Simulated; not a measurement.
```yaml
crystal:
  lattice:
    - [-5.39296, -6.33281, -5.03475]
    - [5.42159, 6.31039, -5.03651]
    - [5.40026, -6.31654, 5.00640]
  atoms:
    - { symbol: Al, position: [0.56364, 0.79498, 0.34904] }
    - { symbol: Mg, position: [0.56312, 0.29838, 0.85788] }
    - { symbol: Al, position: [0.06771, 0.79564, 0.85709] }
    - { symbol: Mg, position: [0.06519, 0.29554, 0.35543] }
    - { symbol: Mg, position: [0.19446, 0.95892, 0.64545] }
    - { symbol: Al, position: [0.18655, 0.45787, 0.14167] }
    - { symbol: Al, position: [0.69086, 0.96075, 0.14630] }
    - { symbol: Mg, position: [0.69357, 0.46240, 0.64559] }
    - { symbol: Al, position: [0.06673, 0.21303, 0.77443] }
    - { symbol: Mg, position: [0.06092, 0.70535, 0.26508] }
    - { symbol: Al, position: [0.56882, 0.21195, 0.26822] }
    - { symbol: Mg, position: [0.56158, 0.70699, 0.76823] }
    - { symbol: Al, position: [0.68750, 0.54180, 0.22985] }
    - { symbol: Mg, position: [0.69214, 0.04490, 0.73069] }
    - { symbol: Mg, position: [0.19526, 0.54935, 0.72542] }
    - { symbol: Al, position: [0.19042, 0.04997, 0.23803] }
    - { symbol: Si, position: [0.43245, 0.03685, 0.47072] }
    - { symbol: Al, position: [0.43933, 0.53807, 0.97789] }
    - { symbol: Si, position: [0.93876, 0.04354, 0.97949] }
    - { symbol: Al, position: [0.94015, 0.53920, 0.47757] }
    - { symbol: Si, position: [0.80396, 0.20330, 0.51904] }
    - { symbol: Al, position: [0.81929, 0.71917, 0.03225] }
    - { symbol: Al, position: [0.31410, 0.21096, 0.02429] }
    - { symbol: Si, position: [0.31518, 0.71344, 0.51956] }
    - { symbol: Si, position: [0.93587, 0.96349, 0.40024] }
    - { symbol: Si, position: [0.93776, 0.45897, 0.90080] }
    - { symbol: Al, position: [0.43115, 0.95892, 0.88980] }
    - { symbol: Al, position: [0.44370, 0.46411, 0.40343] }
    - { symbol: Si, position: [0.30974, 0.28402, 0.59805] }
    - { symbol: Al, position: [0.31196, 0.78937, 0.09902] }
    - { symbol: Si, position: [0.81283, 0.29216, 0.10154] }
    - { symbol: Al, position: [0.81748, 0.78997, 0.60942] }
    - { symbol: N, position: [0.86128, 0.09175, 0.36911] }
    - { symbol: N, position: [0.88911, 0.60473, 0.87763] }
    - { symbol: N, position: [0.37144, 0.10437, 0.87000] }
    - { symbol: N, position: [0.37130, 0.60630, 0.35618] }
    - { symbol: N, position: [0.98632, 0.75132, 0.64490] }
    - { symbol: N, position: [0.98256, 0.25846, 0.12499] }
    - { symbol: N, position: [0.49763, 0.76984, 0.14063] }
    - { symbol: N, position: [0.46517, 0.23556, 0.61782] }
    - { symbol: N, position: [0.89332, 0.01974, 0.78617] }
    - { symbol: N, position: [0.85668, 0.49317, 0.26161] }
    - { symbol: N, position: [0.37350, 0.01731, 0.27502] }
    - { symbol: N, position: [0.36731, 0.48294, 0.76263] }
    - { symbol: N, position: [0.99563, 0.87556, 0.24651] }
    - { symbol: N, position: [0.96390, 0.33189, 0.72207] }
    - { symbol: N, position: [0.47311, 0.84232, 0.71348] }
    - { symbol: N, position: [0.49699, 0.35281, 0.23261] }
    - { symbol: N, position: [0.11244, 0.10894, 0.58887] }
    - { symbol: N, position: [0.12054, 0.58583, 0.07890] }
    - { symbol: N, position: [0.63506, 0.10759, 0.09765] }
    - { symbol: N, position: [0.62615, 0.60650, 0.59208] }
    - { symbol: N, position: [0.76140, 0.78564, 0.40359] }
    - { symbol: N, position: [0.77414, 0.29359, 0.92056] }
    - { symbol: N, position: [0.25405, 0.78623, 0.90993] }
    - { symbol: N, position: [0.26244, 0.27374, 0.41045] }
    - { symbol: N, position: [0.61441, 0.02761, 0.50457] }
    - { symbol: N, position: [0.63290, 0.54386, 0.03957] }
    - { symbol: N, position: [0.11428, 0.02737, 0.03034] }
    - { symbol: N, position: [0.13385, 0.54316, 0.51019] }
    - { symbol: N, position: [0.27454, 0.85136, 0.46942] }
    - { symbol: N, position: [0.24918, 0.35251, 0.98133] }
    - { symbol: N, position: [0.77199, 0.87486, 0.99321] }
    - { symbol: N, position: [0.75718, 0.33180, 0.46644] }
```

Level of theory: PBE (plane waves to 420 eV, PAW). No spin–orbit coupling; PBE gaps are too small against experiment. Its k-point mesh 3×3×3, Fermi–Dirac width 0.01 eV.

Question: Give the composition and order of this alloy cell, and its volume, bond lengths and gap.

Answer: A 64-atom cell of (Mg,Al)(Si,Al)N2 started in the beta-NaFeO2 type (Pna2_1) structure, site fractions Mg 0.500, Al 0.500, Si 0.500, Al 0.500, short-range order 0.00 in the first shell of the mixed sites (0 is random, a negative value favours unlike neighbours), space group P1 at the end.
- volume per atom = 10.77 Å³
- Al–N bonds = 1.911 Å on average, from 1.796 to 2.014 (64)
- Mg–N bonds = 2.076 Å on average, from 1.974 to 2.247 (32)
- N–Si bonds = 1.778 Å on average, from 1.723 to 1.853 (32)
- PBE gap over the mesh and listed points off it = 3.36 eV
